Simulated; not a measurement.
Input for (InN)3/(CdO)3 wurtzite (11-20) superlattice on CdO (CdO held in this type, which need not be the stable form):

Input:
```yaml
crystal:
  lattice:
    - [6.356554443, 0.0, 0.0]
    - [0.0, 5.796563137, 0.0]
    - [0.0, 0.0, 10.794939828]
  atoms:
    - { symbol: In, position: [0.0, 0.0, 0.0] }
    - { symbol: N, position: [0.0, 0.376, 0.0] }
    - { symbol: In, position: [0.6666667, 0.5, 0.0] }
    - { symbol: N, position: [0.6666667, 0.876, 0.0] }
    - { symbol: In, position: [0.5, 0.0, 0.1633488] }
    - { symbol: N, position: [0.5, 0.376, 0.1633488] }
    - { symbol: In, position: [0.1666667, 0.5, 0.1633488] }
    - { symbol: N, position: [0.1666667, 0.876, 0.1633488] }
    - { symbol: In, position: [0.0, 0.0, 0.3266976] }
    - { symbol: N, position: [0.0, 0.376, 0.3266976] }
    - { symbol: In, position: [0.6666667, 0.5, 0.3266976] }
    - { symbol: N, position: [0.6666667, 0.876, 0.3266976] }
    - { symbol: Cd, position: [0.5, 0.0, 0.4933643] }
    - { symbol: O, position: [0.5, 0.376, 0.4933643] }
    - { symbol: Cd, position: [0.1666667, 0.5, 0.4933643] }
    - { symbol: O, position: [0.1666667, 0.876, 0.4933643] }
    - { symbol: Cd, position: [0.0, 0.0, 0.6633488] }
    - { symbol: O, position: [0.0, 0.376, 0.6633488] }
    - { symbol: Cd, position: [0.6666667, 0.5, 0.6633488] }
    - { symbol: O, position: [0.6666667, 0.876, 0.6633488] }
    - { symbol: Cd, position: [0.5, 0.0, 0.8333333] }
    - { symbol: O, position: [0.5, 0.376, 0.8333333] }
    - { symbol: Cd, position: [0.1666667, 0.5, 0.8333333] }
    - { symbol: O, position: [0.1666667, 0.876, 0.8333333] }
basis:
  ecutwfc: 420
  ecutrho_ratio: 4
  xc_grid: 2
kpoints:
  mp_grid: { grid: [5, 5, 3] }
hamiltonian:
  xc: pbe
  dispersion: none
  pseudopotentials: { kind: paw }
scf:
  n_extra_bands: 20
  occupations: { method: fermi_dirac, width: 0.01 }
output:
  forces: true
  stress: true
  eigenstates:
    kpoints:
      - [0, 0, 0]
      - [0, 0, 0.5]
      - [0.5, 0.5, 0]
      - [0.5, 0, 0]
      - [0, 0.5, 0]
    e_range: [-4.0, 6.0]
    localisation: true
relax:
  f_tol: 0.02
  max_steps: 60
  cell: { fix: [a, b, angles], stress_tol: 0.08 }
```

Computed with PBE (plane waves to 420 eV, PAW). No spin–orbit coupling. Its k-point mesh 5×5×3, Fermi–Dirac width 0.01 eV.

Write the closing report of this run, without the band table and long remarks, to eight decimals at most.


```
SCF converged after 6 iterations
Free energy (F): -88818.330870 eV
Harris-Foulkes:  -88818.330870 eV  (|F-HF|=5.82e-11)
Internal energy: -88818.330380 eV  (E = F + TS)
E sigma→0 (E₀):  -88818.330625 eV
Entropy (-TS):   -0.000491 eV (-0.020 meV/atom)
Fermi energy:    8.684993 eV
--- Per-component energies (eV) ---
  E_band       = -2837.914608
  E_kinetic    = 6298.869229
  E_local      = -32062.797763  (includes V_loc(G=0)·N_el)
  E_nonlocal   = 2988.307544
  E_hartree    = 14146.058725
  E_xc         = -3139.738447
  E_vxc        = -2929.085950  (∫ρ·V_xc dr)
  E_paw        = -51163.497989  (= ΣΔE_a)
  E_vpaw       = -5425.339828  (= ΣTr[D̂ρ^β])
  E_aug_tail   = 0.014945  (compensation charges beyond the density's cutoff)
  E_ewald      = -25885.546624
  E_smearing   = -0.000491  (= −TS)
  E_closure    = 0.000000  (closes the sum)
  Σ components = -88818.330870   (vs F -88818.330870, Δ=0.00e0)
--- Forces (eV/Å), atoms counted from 1 ---
  atom   1  In    -0.00095414     0.00056124     0.00484860
  atom   2  N      0.00000626    -0.00085482    -0.00218351
  atom   3  In     0.00095414     0.00056124     0.00484860
  atom   4  N     -0.00000626    -0.00085482    -0.00218351
  atom   5  In    -0.00364126     0.00234200    0.00000000
  atom   6  N      0.00118169    -0.00030477     0.00000000
  atom   7  In     0.00364126     0.00234200    0.00000000
  atom   8  N     -0.00118169    -0.00030477    0.00000000
  atom   9  In    -0.00095414     0.00056124    -0.00484860
  atom  10  N      0.00000626    -0.00085482     0.00218351
  atom  11  In     0.00095414     0.00056124    -0.00484860
  atom  12  N     -0.00000626    -0.00085482     0.00218351
  atom  13  Cd     0.00298965    -0.00030451    -0.01005696
  atom  14  O     -0.00150431     0.00059073     0.01002331
  atom  15  Cd    -0.00298965    -0.00030451    -0.01005696
  atom  16  O      0.00150431     0.00059073     0.01002331
  atom  17  Cd    -0.00038836     0.00062819     0.00000000
  atom  18  O      0.00516778    -0.00263475     0.00000000
  atom  19  Cd     0.00038836     0.00062819    0.00000000
  atom  20  O     -0.00516778    -0.00263475    0.00000000
  atom  21  Cd     0.00298965    -0.00030451     0.01005696
  atom  22  O     -0.00150431     0.00059073    -0.01002331
  atom  23  Cd    -0.00298965    -0.00030451     0.01005696
  atom  24  O      0.00150431     0.00059073    -0.01002331
  max |Σ_I F_I| component: 3.19e-5 eV/Å
--- Stress (GPa, compression-positive) ---
       -1.765717      0.000000      0.000000
       0.000000      -0.444489      0.000000
       0.000000      0.000000       0.027225
  P = ⅓ Tr σ = -0.7277 GPa (-7.277 kbar)
--- Relaxed structure (5 steps of the walk, 5 accepted, 1 SCFs on fresh bases) ---
  F+E_penalty+E_count = -88818.33087035 eV   max|allowed force component| = 1.006e-2 eV/Å   (the final SCF, on the basis selected at the relaxed cell)
  cell:  # Å, volume = 398.2545 Å³
    - [6.35655444, 0.0, 0.0]
    - [0.0, 5.79656314, 0.0]
    - [0.0, 0.0, 10.80857317]
  atoms:
    - { symbol: In, position: [-0.00492088, -0.00421192, 0.00264850] }
    - { symbol: N, position: [-0.00797593, 0.36901525, 0.00243495] }
    - { symbol: In, position: [0.67158758, 0.49578808, 0.00264850] }
    - { symbol: N, position: [0.67464263, 0.86901525, 0.00243495] }
    - { symbol: In, position: [0.50059330, -0.00901428, 0.1633488] }
    - { symbol: N, position: [0.49312840, 0.37010077, 0.1633488] }
    - { symbol: In, position: [0.16607340, 0.49098572, 0.1633488] }
    - { symbol: N, position: [0.17353830, 0.87010077, 0.1633488] }
    - { symbol: In, position: [-0.00492088, -0.00421192, 0.32404910] }
    - { symbol: N, position: [-0.00797593, 0.36901525, 0.32426265] }
    - { symbol: In, position: [0.67158758, 0.49578808, 0.32404910] }
    - { symbol: N, position: [0.67464263, 0.86901525, 0.32426265] }
    - { symbol: Cd, position: [0.50233353, -0.00507759, 0.48926418] }
    - { symbol: O, position: [0.50831315, 0.39091850, 0.48973182] }
    - { symbol: Cd, position: [0.16433317, 0.49492241, 0.48926418] }
    - { symbol: O, position: [0.15835355, 0.89091850, 0.48973182] }
    - { symbol: Cd, position: [-0.00507048, 0.00354070, 0.66334880] }
    - { symbol: O, position: [0.00617363, 0.39008433, 0.66334880] }
    - { symbol: Cd, position: [0.67173718, 0.50354070, 0.66334880] }
    - { symbol: O, position: [0.66049307, 0.89008433, 0.66334880] }
    - { symbol: Cd, position: [0.50233353, -0.00507759, 0.83743342] }
    - { symbol: O, position: [0.50831315, 0.39091850, 0.83696578] }
    - { symbol: Cd, position: [0.16433317, 0.49492241, 0.83743342] }
    - { symbol: O, position: [0.15835355, 0.89091850, 0.83696578] }
```

Cost: about 11 core-minutes (a rough figure).
